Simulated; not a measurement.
Band offsets of SrHfO3 less BaZrO3 at a (001) junction, both in the cubic perovskite type (SrHfO3 held in this type, which need not be the stable form; untilted, as the cell's symmetry holds it, where a distortion can lie lower; ending in P4mm with a mean c/a of 1.01, so no longer cubic) on the lattice of SrHfO3, plain interfaces, from a 4/4 superlattice relaxed at PBE. Every level ran on that geometry; hybrids on coarser meshes.

Levels used, each named beside its values: PBE (plane waves to 420 eV, PAW); HSE06 (plane waves to 420 eV, PAW). Geometries and values that name no level are of the first. No spin–orbit coupling; PBE gaps are too small against experiment. Its k-point mesh 6×6×1, Fermi–Dirac width 0.01 eV. HSE06 ran on meshes of its own (5×5×5, 4×4×1); its edges and gaps are taken over the mesh and over extra points off it, mostly where PBE has its edges.

| level | valence offset (eV) | conduction offset (eV) | alignment |
|---|---|---|---|
| PBE | +0.11 | – | – |
| HSE06 edges, PBE line-up | ___ | ___ | ___ |
| HSE06 | ___ | ___ | – |

Q: Fill in the missing entries.

A: 
- HSE06 edges, PBE line-up, valence offset (eV): +0.10
- HSE06 edges, PBE line-up, conduction offset (eV): +0.76
- HSE06 edges, PBE line-up, alignment: type II
- HSE06, valence offset (eV): +0.14
- HSE06, conduction offset (eV): +0.80

Against the last row, PBE's valence offset differs by -0.03 eV (PBE less that row).
